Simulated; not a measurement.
```xyz
48
Lattice="3.1252 0.0000 0.0000 -1.5626 2.7065 0.0000 0.0000 0.0000 60.4642" Properties=species:S:1:pos:R:3 pbc="T T T"
Al     0.0000     0.0000    -0.0228
N      0.0000     0.0000     1.8868
Al     0.0000     3.6086     2.4912
N      0.0000     3.6086     4.4127
Al     0.0000     1.8043     5.0282
N      0.0000     1.8043     6.9492
Al     0.0000     0.0000     7.5638
N      0.0000     0.0000     9.4729
Al     0.0000     1.8043    10.0767
N      0.0000     1.8043    11.9862
Al     0.0000     0.0000    12.5905
N      0.0000     0.0000    14.5000
Al     0.0000     1.8043    15.1043
N      0.0000     1.8043    17.0138
Al     0.0000     0.0000    17.6181
N      0.0000     0.0000    19.5275
Al     0.0000     1.8043    20.1319
N      0.0000     1.8043    22.0415
Al     0.0000     0.0000    22.6459
N      0.0000     0.0000    24.5674
Al     0.0000     3.6086    25.1829
N      0.0000     3.6086    27.1039
Al     0.0000     1.8043    27.7185
N      0.0000     1.8043    29.6276
Al     0.0000     3.6086    30.2314
N      0.0000     3.6086    32.1410
Al     0.0000     1.8043    32.7452
N      0.0000     1.8043    34.6547
Al     0.0000     3.6086    35.2590
N      0.0000     3.6086    37.1685
Al     0.0000     1.8043    37.7728
N      0.0000     1.8043    39.6823
Al     0.0000     3.6086    40.2866
N      0.0000     3.6086    42.1962
Al     0.0000     1.8043    42.8007
N      0.0000     1.8043    44.7221
Al     0.0000     0.0000    45.3376
N      0.0000     0.0000    47.2586
Al     0.0000     3.6086    47.8733
N      0.0000     3.6086    49.7823
Al     0.0000     0.0000    50.3861
N      0.0000     0.0000    52.2957
Al     0.0000     3.6086    52.8999
N      0.0000     3.6086    54.8094
Al     0.0000     0.0000    55.4137
N      0.0000     0.0000    57.3232
Al     0.0000     3.6086    57.9275
N      0.0000     3.6086    59.8370
```

Calculation: PBE (plane waves to 420 eV, PAW). No spin–orbit coupling; PBE gaps are too small against experiment. Its k-point mesh 9×9×1, Fermi–Dirac width 0.01 eV.

Problem. Which polytype is this, and how does it compare with the cubic form?

Solution. AlN 24R (hcchhhhh), stacking ACBABABABACBCBCBCBACACAC, hexagonality 75 %, space group R3m (a stacking that need not occur in nature); -15.5 meV/atom against 3C, layer spacing over a = 0.8061 (ideal 0.8165).
